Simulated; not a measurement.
Cell and atoms of amorphous Ti$_{10}$Si$_{12}$O$_{44}$:

```xyz
66
Lattice="9.8282 0.0000 0.0000 0.0000 9.8282 0.0000 0.0000 0.0000 9.8282" Properties=species:S:1:pos:R:3 pbc="T T T"
Ti     0.5891     0.5596     4.7082
Ti     3.1309     6.5462     1.1705
Ti     9.5704     6.7018     1.1175
Ti     3.0696     8.5504     8.0904
Ti     7.5921     0.8431     8.0526
Ti     3.8592     4.3194     5.9863
Ti     5.3111     7.8575     5.3145
Ti     6.0366     4.9487     3.4267
Ti     7.7059     2.9444     1.9325
Ti     4.4417     3.3984     0.5586
Si     6.3755     0.0727     1.0123
Si     9.7456     3.1577     9.2458
Si     9.5768     7.9551     7.8905
Si     7.1002     0.6218     5.1864
Si     6.0705     4.8776     8.1882
Si     4.7215     0.5452     3.4158
Si     2.3298     2.3771     3.0302
Si     1.2294     7.5343     3.4624
Si     6.4930     6.6724     0.9744
Si     8.9780     5.0979     7.1110
Si     2.1504     1.8022     7.5093
Si     1.1421     4.8549     4.8482
O      3.0081     0.5483     8.1158
O      9.3002     3.3672     0.9885
O      8.5585     2.1924     8.6797
O      0.1603     8.0088     2.3011
O      1.3326     2.4574     8.7910
O      9.7056     4.6275     8.5083
O      9.0843     6.7185     6.9440
O      0.5925     6.0943     3.9552
O      3.4853     1.5092     3.8349
O      7.6018     3.8261     3.4951
O      2.7167     7.2607     2.8430
O      4.9079     5.2723     7.0990
O      1.8075     3.6851     3.9049
O      6.0801     1.1844     4.0596
O      9.2301     7.5966     9.4424
O      7.4148     4.6737     7.2670
O      8.7618     9.3365     7.5911
O      1.0325     1.3735     3.1306
O      4.2123     7.9913     6.8014
O      3.2183     2.8873     6.9022
O      6.6801     8.2986     1.1152
O      4.5241     8.8873     4.0554
O      6.9120     1.5300     6.5265
O      6.7268     8.9131     5.6253
O      8.6226     0.6537     4.6395
O      4.9571     0.4319     1.7878
O      6.1109     6.3577     4.5779
O      1.3863     5.9687     0.9347
O      2.4089     5.3854     5.7526
O      3.7469     4.9539     0.3365
O      6.2620     0.3921     9.2405
O      1.2086     8.6703     4.6330
O      4.7456     4.1002     4.3572
O      5.5867     3.4683     8.8808
O      1.3571     8.1232     7.6977
O      6.2853     6.1263     9.2550
O      3.4243     7.8330     9.7635
O      2.9852     2.7060     1.5888
O      7.8611     5.9703     1.5656
O      9.7384     4.3809     5.8342
O      7.4942     1.1123     1.6430
O      5.9307     3.5830     1.6848
O      5.2690     6.2064     1.9800
O      1.1877     1.3359     6.2605
```

Method: PBE, scalar-relativistic without spin-orbit coupling (plane waves to 420 eV, PAW).

The cell was made by melting and quenching with the CHGNet potential and then relaxed with DFT. O atoms were pushed apart under 1.9 Å during the dynamics, to hinder bonds among them. The hot cell started wider than the set density and was brought back towards it in steps. It is the lowest in DFT energy of 2 quenches. It is a model cell: composition and starting density were chosen by hand, and all elements were melted together. No dispersion term was used. A short ab initio anneal came between quench and relaxation. Its density started from a set value of 2.87 and ended at 2.66 g/cm³. The quench (nominally 280 K/ps over its main leg) was far faster than any real one, so the model tends to hold more defects than a real film. A cell of this size samples the disorder only roughly. The volume was free in the relaxation, at fixed shape. Stress components on the final sampling reach 2.9 GPa.

Bonds are counted up to Ti-Ti 3.12 Å, Ti-Si 2.78 Å, Ti-O 2.46 Å, Si-Si 2.60 Å, Si-O 1.90 Å, O-O 1.58 Å. Two cations that share two anions don't count as bonded, nor two that share one unless they lie closer than Ti-Ti 3.04 Å, Ti-Si 2.71 Å, Si-Si 2.38 Å.

Problem. Give the coordination numbers, mean bond lengths and angles.

Solution. 
| Property | Value |
|---|---|
| Mean coordination of Ti by anions | 4.20 (8 with 4, 2 with 5) |
| Mean coordination of Si by anions | 4.00 (12 with 4) |
| Mean coordination of O | 2.05 (42 with 2, 2 with 3) |
| Mean Si-O bond | 1.640 Å (spread 0.011 Å, 48 counted) |
| Mean Ti-O bond | 1.862 Å (spread 0.106 Å, 42 counted) |
| Bond angle at Ti | mean 108.3°, spread 16.5° |
| Bond angle at Si | mean 109.4°, spread 4.1° |
| Bond angle at O | mean 137.2°, spread 16.8° |

Problem. Which atoms depart from the most common coordination of their element?

Solution. Ti2 has 5 (O59 1.81 Å, O50 1.85 Å, O33 1.87 Å, O52 1.90 Å, O65 2.31 Å); Ti8 has 5 (O55 1.80 Å, O49 1.82 Å, O32 1.93 Å, O65 2.06 Å, O64 2.22 Å); O64 has 3 (Ti10 1.88 Å, Ti9 1.90 Å, Ti8 2.22 Å); O65 has 3 (Si19 1.65 Å, Ti8 2.06 Å, Ti2 2.31 Å).

Problem. List the pairs of like atoms that count as bonded by the rules above.

Solution. There are none by these rules.
